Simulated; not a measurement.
A 127-atom cell of N vacancy in bulk hexagonal BN (AA'), charge −1, off equilibrium (a step of a relaxation). Calculation: PBE-D3(BJ), PAW (plane waves to 420 eV). 2×2×2 Γ-centred k-points, no spin polarisation. The relaxation began from the geometry relaxed at the charge before, with small random moves.

```
127
Lattice="10.026 0.000 0.000 -5.013 8.683 0.000 0.000 0.000 13.242" Properties=species:S:1:pos:R:3 pbc="T T T"
B      0.033     1.443     1.698
B      1.158     0.768     4.655
N      1.287     0.711     1.586
B     -0.025     1.465     8.228
B      1.257     0.723    11.580
N      0.003     1.446    11.583
N      1.247     0.737     8.279
B     -1.231     3.604     1.639
B     -0.038     2.728     5.127
N     -1.253     3.563     4.962
N      0.013     2.877     1.624
B     -1.274     3.631     8.292
B      0.006     2.890    11.583
N     -1.249     3.617    11.585
N     -0.015     2.907     8.315
B     -2.484     5.775     1.626
B     -1.247     5.045     4.980
N     -2.512     5.787     4.944
N     -1.231     5.048     1.628
B     -2.523     5.805     8.286
B     -1.250     5.059    11.585
N     -2.505     5.786    11.582
N     -1.272     5.081     8.307
B     -3.741     7.944     1.614
B     -2.539     7.240     4.911
N     -3.792     8.006     4.867
N     -2.487     7.219     1.604
B     -3.778     7.976     8.277
B     -2.503     7.231    11.579
N     -3.756     7.954    11.581
N     -2.528     7.250     8.285
B      2.524     1.430     1.611
B      3.727     0.738     4.918
N      2.462     1.462     4.880
N      3.784     0.709     1.603
B      2.483     1.466     8.279
B      3.761     0.720    11.579
N      2.509     1.446    11.579
N      3.738     0.740     8.286
B      1.277     3.602     1.630
B      2.489     2.877     5.018
N      1.221     3.549     5.089
N      2.528     2.880     1.616
B      1.231     3.636     8.297
B      2.507     2.890    11.576
N      1.258     3.615    11.581
N      2.488     2.909     8.305
B      0.021     5.773     1.641
B      1.254     5.033     5.067
N     -0.008     5.776     5.009
N      1.272     5.049     1.636
B     -0.020     5.802     8.304
B      1.259     5.063    11.580
N      0.005     5.787    11.586
N      1.232     5.081     8.319
B     -1.230     7.944     1.623
B      0.000     7.236     4.976
N     -1.261     7.959     4.918
N      0.024     7.219     1.625
B     -1.271     7.978     8.278
B      0.001     7.233    11.586
N     -1.248     7.955    11.582
N     -0.022     7.251     8.303
B      5.033     1.430     1.627
B      6.279     0.724     4.930
N      5.012     1.448     4.945
N      6.286     0.709     1.625
B      4.995     1.464     8.288
B      6.267     0.719    11.588
N      5.018     1.446    11.582
N      6.245     0.741     8.302
B      3.780     3.600     1.626
B      5.004     2.897     4.958
N      3.747     3.616     4.999
N      5.033     2.877     1.618
B      3.741     3.635     8.296
B      5.015     2.892    11.578
N      3.764     3.616    11.579
N      4.994     2.908     8.299
B      2.530     5.772     1.643
B      3.755     5.060     5.016
N      2.498     5.785     5.043
N      3.782     5.051     1.629
B      2.489     5.806     8.310
B      3.766     5.060    11.581
N      2.508     5.786    11.584
N      3.741     5.079     8.307
B      1.274     7.941     1.637
B      2.525     7.244     5.037
N      1.258     7.964     4.998
N      2.525     7.218     1.634
B      1.233     7.977     8.297
B      2.511     7.235    11.584
N      1.257     7.958    11.586
N      2.485     7.250     8.313
B      7.540     1.433     1.646
B      8.880     0.823     5.158
N      7.560     1.460     4.966
N      8.799     0.694     1.628
B      7.504     1.457     8.298
B      8.774     0.720    11.584
N      7.523     1.446    11.585
N      8.745     0.753     8.317
B      6.285     3.600     1.631
B      7.510     2.890     4.948
N      6.255     3.623     4.939
N      7.542     2.877     1.629
B      6.245     3.632     8.290
B      7.523     2.888    11.586
N      6.272     3.616    11.584
N      7.501     2.912     8.304
B      5.035     5.773     1.630
B      6.257     5.069     4.952
N      5.004     5.796     4.986
N      6.287     5.051     1.619
B      4.994     5.807     8.291
B      6.272     5.061    11.581
N      5.016     5.787    11.581
N      6.246     5.079     8.296
B      3.782     7.948     1.636
B      5.015     7.230     4.975
N      3.793     8.020     5.103
N      5.035     7.221     1.614
B      3.743     7.974     8.290
B      5.018     7.235    11.584
N      3.763     7.954    11.583
N      4.990     7.252     8.299
```

Question: Which atoms (counted from 1) feel the largest forces, and how much energy is released by the end of this relaxation?

Answer: 
| atom | Fx | Fy | Fz | size (eV/Å) |
|---|---|---|---|---|
| B121 | -0.45 | 1.23 | 0.20 | 1.32 |
| N103 | 0.31 | -1.02 | -0.05 | 1.07 |
| B49 | -0.82 | -0.61 | -0.23 | 1.05 |
| N26 | 0.05 | -1.03 | -0.10 | 1.04 |
| B89 | 0.29 | 0.96 | 0.19 | 1.02 |
Relaxation lowers the energy by 0.26 eV.
